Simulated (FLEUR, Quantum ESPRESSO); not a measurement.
A FLEUR input for a self-consistent single point of YP (Fm-3m, 2 atoms in the cell) (DFT, LDA (Perdew-Zunger), all-electron FLAPW (FLEUR), scalar-relativistic valence):

Input of the input generator:

```
YP crystal
&input film=f /
0.0000000000 2.8407050000 2.8407050000
2.8407050000 0.0000000000 2.8407050000
2.8407050000 2.8407050000 -0.0000000000
1.8897261246
1.0 1.0 1.0

2
39 0.0000000000 0.0000000000 0.0000000000
15 0.5000000000 0.5000000000 0.5000000000

&comp jspins=1 /
&exco xctyp='pz' /
&kpt div1=13 div2=13 div3=13 /
&end /
```

```xml
<?xml version="1.0" encoding="UTF-8" standalone="no"?>
<fleurInput fleurInputVersion="0.39">
   <comment>
      YP crystal                                                                                          
   </comment>
   <calculationSetup>
      <cutoffs Kmax="4.1" Gmax="16.4" GmaxXC="16.4" numbands="0"/>
      <scfLoop itmax="60" minDistance="0.00001" maxIterBroyd="15" imix="Anderson" alpha="0.05" precondParam="0.0" spinf="2.0"/>
      <coreElectrons ctail="T" frcor="F" kcrel="0" coretail_lmax="0"/>
      <xcFunctional name="pz" relativisticCorrections="F"/>
      <magnetism jspins="1"/>
      <soc l_soc="F" theta="0.0" phi="0.0" spav="F"/>
      <expertModes spex="0" secvar="F"/>
      <geometryOptimization l_f="T" forcealpha="1.0" forcemix="BFGS" epsdisp="0.00001" epsforce="0.00001"/>
      <ldaU l_linMix="F" mixParam="0.05" spinf="1.0"/>
   </calculationSetup>
   <cell>
      <bzIntegration valenceElectrons="16.0" mode="gauss" fermiSmearingEnergy="0.00999582">
         <kPointListSelection listName="default-1"/>
         <!-- k-points included here -->
         <xi:include xmlns:xi="http://www.w3.org/2001/XInclude" href="kpts.xml"> </xi:include>
      </bzIntegration>
      <!-- symmetry operations included here -->
      <xi:include xmlns:xi="http://www.w3.org/2001/XInclude" href="sym.xml"> </xi:include>
      <bulkLattice scale="1.0">
         <bravaisMatrix>
            <row-1>    0.0000000000000000     5.3681544507818426     5.3681544507818426</row-1>
            <row-2>    5.3681544507818426     0.0000000000000000     5.3681544507818426</row-2>
            <row-3>    5.3681544507818426     5.3681544507818426     0.0000000000000000</row-3>
         </bravaisMatrix>
      </bulkLattice>
   </cell>
   <atomSpecies>
      <species name="Yttrium (Y)" element="Y" atomicNumber="39">
         <mtSphere radius="2.63" gridPoints="925" logIncrement="0.014"/>
         <atomicCutoffs lmax="10" lnonsphr="8"/>
         <electronConfig flipSpins="F">
            <coreConfig>(1s1/2) (2s1/2) (2p1/2) (2p3/2) (3s1/2) (3p1/2) (3p3/2) (3d3/2) (3d5/2)</coreConfig>
            <valenceConfig>(4s1/2) (4p1/2) (4p3/2) (5s1/2) (4d3/2) (4d5/2)</valenceConfig>
            <stateOccupation state="(4d3/2)" spinUp="0.2" spinDown="0.2"/>
            <stateOccupation state="(4d5/2)" spinUp="0.3" spinDown="0.3"/>
         </electronConfig>
         <energyParameters s="5" p="5" d="4" f="4"/>
         <lo type="SCLO" l="0" n="4" eDeriv="0"/>
         <lo type="SCLO" l="1" n="4" eDeriv="0"/>
      </species>
      <species name="Phosphorous (P)" element="P" atomicNumber="15">
         <mtSphere radius="1.94" gridPoints="685" logIncrement="0.017"/>
         <atomicCutoffs lmax="8" lnonsphr="6"/>
         <electronConfig flipSpins="F">
            <coreConfig>(1s1/2) (2s1/2) (2p1/2) (2p3/2)</coreConfig>
            <valenceConfig>(3s1/2) (3p1/2) (3p3/2)</valenceConfig>
            <stateOccupation state="(3p1/2)" spinUp="0.5" spinDown="0.5"/>
            <stateOccupation state="(3p3/2)" spinUp="1.0" spinDown="1.0"/>
         </electronConfig>
         <energyParameters s="3" p="3" d="3" f="4"/>
      </species>
   </atomSpecies>
   <atomGroups>
      <atomGroup species="Yttrium (Y)">
         <relPos label="                   1">.0000000000 .0000000000 .0000000000</relPos>
         <force calculate="T" relaxXYZ="TTT"/>
      </atomGroup>
      <atomGroup species="Phosphorous (P)">
         <relPos label="                   2">1.000/2.000 1.000/2.000 1.000/2.000</relPos>
         <force calculate="T" relaxXYZ="TTT"/>
      </atomGroup>
   </atomGroups>
   <output dos="F" band="F" slice="F">
      <checks vchk="F" cdinf="F"/>
      <bandDOS minEnergy="-.5*Htr" maxEnergy="0.5*Htr" sigma="0.015" storeEVData="T"/>
      <vacuumDOS vacdos="F" integ="F" star="F" nstars="0" locx1="0.0" locy1="0.0" locx2="0.0" locy2="0.0" nstm="0" tworkf="0.0"/>
      <unfoldingBand unfoldBand="F" supercellX="1" supercellY="1" supercellZ="1"/>
      <plotting iplot="0" polar="F">
         <plot TwoD="T" vec1="  1.0  0.0  0.0" vec2="  0.0  1.0  0.0" vec3="  0.0  0.0  1.0" zero="  0.0  0.0  0.0" file="plot"/>
      </plotting>
      <chargeDensitySlicing numkpt="0" minEigenval="0.0" maxEigenval="0.0" nnne="0" pallst="F"/>
      <specialOutput eonly="F"/>
      <magneticCircularDichroism mcd="F" energyLo="-10.0" energyUp="0.0"/>
   </output>
  <!-- We include the file relax.xml here to enable relaxations (see documentation) -->
  <xi:include xmlns:xi="http://www.w3.org/2001/XInclude" href="relax.xml"> <xi:fallback/> </xi:include>
</fleurInput>
```

Write the same calculation as an input for Quantum ESPRESSO.

One input that does it (others would too):

```fortran
&CONTROL
    calculation = 'scf'
    outdir = './tmp'
    pseudo_dir = './'
    tprnfor = .true.
    tstress = .true.
/
&SYSTEM
    ibrav = 0
    nat = 2
    ntyp = 2
    ecutwfc = 75
    occupations = 'smearing'
    smearing = 'gaussian'
    degauss = 0.019992
/
&ELECTRONS
    conv_thr = 1e-10
/
ATOMIC_SPECIES
Y     88.9058  Y.upf
P     30.9738  P.upf
ATOMIC_POSITIONS {crystal}
Y     0.0000000000    0.0000000000    0.0000000000
P     0.5000000000    0.5000000000    0.5000000000
K_POINTS {automatic}
13 13 13  0 0 0
CELL_PARAMETERS {angstrom}
   0.0000000000     2.8407050000     2.8407050000
   2.8407050000     0.0000000000     2.8407050000
   2.8407050000     2.8407050000     0.0000000000
```

Basis settings and potentials, where a program has them, do not carry over. This input uses DFT, LDA (PW92), plane waves, PseudoDojo standard norm-conserving (LDA) pseudopotentials. LDA parametrisations can differ slightly between programs.

The starting cell comes from a database of computed structures (which also holds hypothetical and non-ambient phases and stackings), without a prior relaxation at this level.
